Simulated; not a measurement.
**Response to strain in BP**

Start from BP in the zinc blende structure (space group F-43m, No. 216; a = 4.548 Å). Axes: x, y, z lie along the cube axes.

Strains are applied to the cell and any free atomic positions relax; under biaxial strain the out-of-plane vector relaxes too.

Level of theory: PBE, no SOC.

Notes on the quantities. energy relative to the base: free energy F.

| biaxial strain, plane normal [001], relaxed out of plane (%) | energy relative to the base (meV/atom) |
|---|---|
| 0 | 0.0 |
| 0.5 | 0.7 |
| 1 | 2.7 |
| 1.5 | ? |
| 2 | 10.7 |
| 2.5 | 16.6 |
| 3 | 23.7 |

Fit ΔE = Aε² + Bε³ (ε in %) to the rows shown and predict the withheld row.

Least squares on the printed values gives A = 2.76 and B = -0.041 meV/atom (largest residual 0.0 meV/atom); this predicts 6.1 meV/atom, and the run gives 6.1 meV/atom, in agreement.

Stability against distortions was not tested.
